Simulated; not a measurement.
CuI (P6_3mc), PBEsol with spin-orbit coupling, rigid bands run with an electronic-structure code: Condition of this run: spin-orbit coupling switched on. band gap 1.05 eV, N_c = 1.44e18 cm⁻³ and N_v = 1.52e19 cm⁻³ at 300 K, conductivity masses along y (a = (4.19, 0.00, 0.00) Å; b = (-2.09, 3.63, 0.00) Å; c = (0.00, 0.00, 6.90) Å) of 0.159 mₑ (electrons) and 0.647 mₑ (holes). Take k_BT = 0.02585 eV.

What thermal injection velocity √(2k_BT/πm) limits a ballistic channel along the direction named?

1.35e7 cm/s for electrons and 6.69e6 cm/s for holes, a ratio of √(m_h/m_e) = 2.02, for dilute carriers.

What built-in voltage has an abrupt junction with N_A = 1e16 and N_D = 1e17 cm⁻³, all dopants ionised?

V_bi = E_g/e − (k_BT/e) ln(N_c N_v/(N_A N_D)) = 1.05 − 0.02585 × 9.99 = 0.79 V. It follows the computed gap one for one.

Find the intrinsic carrier density and the intrinsic Fermi level.

n_i = √(N_c N_v) exp(−E_g/2k_BT) = 4.68e18 × exp(−20.31) = 7.1e9 cm⁻³. The level lies (k_BT/2) ln(N_v/N_c) = 30 meV from mid-gap (positive towards the conduction band). Each 0.1 eV added to the gap lowers n_i by a factor of 6.9.

Rigid, parabolic bands with the computed gap; masses take one relaxation time for all states.

Formula and space group known from diffraction (Crystallography Open Database), not checked to be the room-temperature form: CuI (P6_3mc).
